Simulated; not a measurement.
The reference is PtS$_{2}$ in the CdI2 type structure (space group P-3m1, No. 164; a = 3.559 Å, c = 4.385 Å; layered), relaxed with PBEsol-D3(BJ), which makes c much shorter than measured.

Perturbation: a free-standing slab of 2 layers (6 atoms, 3 a layer) is cut normal to the stacking axis, with 15 Å of vacuum and the in-plane cell relaxed.

Levels (PAW): PBEsol-D3(BJ) (420 eV, without spin-orbit coupling); r2SCAN (500 eV, spin-orbit coupling left out); HSE06 (420 eV, no spin-orbit coupling).

At the geometry relaxed with PBEsol-D3(BJ), these levels gave the following band gaps, in shuffled order: (a) 0.58 eV, (b) 1.23 eV, (c) 0.77 eV.

Task: Match each gap to its level.

Result: (a) PBEsol-D3(BJ); (b) HSE06; (c) r2SCAN.

Single points use the geometry relaxed with PBEsol-D3(BJ), whose layers lie too close together; as the gap of PtS$_{2}$ depends strongly on the coupling between layers, none of the three gaps stands for the real bilayer. The hybrid gap comes from the SCF mesh plus the semilocal run's edge points and a few special points and is an upper bound. Spin-orbit coupling, missing from the scalar runs, can matter with Pt. Stability against distortions was not tested. All final runs are without spin polarisation.
